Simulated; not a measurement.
The starting structures come from a database of crystals and need not be the phases stable at ambient conditions.

Where the default PAW files enter, the runs use the earlier of the program's two default sets.

Inside the gap of an insulator the Bloch states are evanescent, with a wavenumber k + iκ along the transport direction.

Given:

```
MoTe2
1.0
    3.49437     0.00000     0.00000
    0.00000     7.66702     0.00000
    1.74719     0.00000     3.02622
Te Mo
2 1
Direct
  0.33333   0.23735   0.33333
  0.33333   0.76265   0.33333
  0.00000   0.00000   0.00000
```

Space group of this cell: P-6m2. The cell was relaxed by PBE-D3(BJ); by r2SCAN its mean pressure is 2.1 GPa.

Transport runs along the normal of the first two printed cell vectors, the (100) plane of the conventional cell.

No gap correction and no spin-orbit coupling; mid-gap is the computed energy nearest the middle.

Problem. Predict the band gap and the smallest decay constant κ at mid-gap from the program with r2SCAN.

Solution. Gap 1.06 eV on a 10×4×10 mesh; κ = 0.190 1/Å, at (0.300, 0.500) of the in-plane reciprocal vectors. At the zone centre the slowest state has κ = 0.23 1/Å.
